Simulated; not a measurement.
Ce on the B site (Ce_B) in zinc-blende BN: one set of geometries, relaxed with PBE, evaluated (PAW, plane waves to 420 eV, 500 eV under r2SCAN) with PBE, r2SCAN.

Cell and caveats: 64-site cell; 2×2×2 shifted k-points; start: the B site; no Hubbard U; not converged in cell size; flagged in the runs: a doubtful potential alignment.

```csv
quantity,PBE,r2SCAN
host gap (eV),4.46,4.99
ε(+2/+1) above the VBM (eV),not bound,not settled
"neutral formation energy against alpha boron, fcc Ce (eV)",13.70,13.40
largest moment on one atom at charge 0 (μB),0.70,0.76
```

PBE narrows the gap by 0.53 eV against r2SCAN, the highest level run.

"Not bound" means that the carrier spreads over host band states in this cell; a shallow level, bound over tens of ångströms, can't be resolved here.

The program is a first-principles code.
